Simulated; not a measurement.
Some atoms of an NVE trajectory of NaCl (rock salt), cell Na32Cl32, started from the crystal [in the run: it stayed crystalline; mean temperature 1015 K (target 990 K); density 1.75 g/cm³, volume +23 % from the start crystal's]; time step 2.0 fs, velocity Verlet. Level of theory: PBE (plane waves, PAW). On the run's last frame a denser k-mesh moved the forces by 0.001 eV/Å rms, the static pressure by -0.01 GPa and the free energy by -1 meV/atom, which is about how far such values are converged in the k-mesh alone.

```json
[
 {"atom": "Na9", "mass (u)": "22.990", "x y z (Å)": "-0.19732 0.10947 5.98102", "v (Å/fs)": "0.002828 -0.000617 0.000946", "F (eV/Å)": "1.1171 -0.5281 0.1437"},
 {"atom": "Cl23", "mass (u)": "35.450", "x y z (Å)": "0.40771 5.80774 2.49398", "v (Å/fs)": "-0.001421 0.008361 -0.001928", "F (eV/Å)": "-0.1381 0.0245 0.2201"},
 {"atom": "Na27", "mass (u)": "22.990", "x y z (Å)": "3.64083 5.33519 9.46323", "v (Å/fs)": "0.001772 0.004606 -0.002122", "F (eV/Å)": "0.1323 0.1195 -0.4869"},
 {"atom": "Cl45", "mass (u)": "35.450", "x y z (Å)": "9.50069 0.06270 5.95999", "v (Å/fs)": "0.006616 0.004849 0.006399", "F (eV/Å)": "-1.0329 -0.2868 0.2955"},
 {"atom": "Cl53", "mass (u)": "35.450", "x y z (Å)": "9.32353 4.67270 0.48814", "v (Å/fs)": "-0.005212 0.001672 -0.001949", "F (eV/Å)": "-0.2208 0.2617 -0.9739"},
 {"atom": "Na57", "mass (u)": "22.990", "x y z (Å)": "6.26836 6.13495 6.52912", "v (Å/fs)": "0.011702 0.000528 -0.010455", "F (eV/Å)": "0.4094 -0.1240 0.0595"}
]
```

Problem. Give their positions one step later.

Solution. x' = x + vΔt + FΔt²/(2m), with 1 eV/(Å·u) = 0.0096485 Å/fs².
```json
[
 {"atom": "Na9", "x' y' z' (Å)": "-0.19072 0.10779 5.98303"},
 {"atom": "Cl23", "x' y' z' (Å)": "0.40479 5.82447 2.49024"},
 {"atom": "Na27", "x' y' z' (Å)": "3.64449 5.34451 9.45858"},
 {"atom": "Cl45", "x' y' z' (Å)": "9.51336 0.07225 5.97295"},
 {"atom": "Cl53", "x' y' z' (Å)": "9.31299 4.67619 0.48372"},
 {"atom": "Na57", "x' y' z' (Å)": "6.29210 6.13591 6.50826"}
]
```
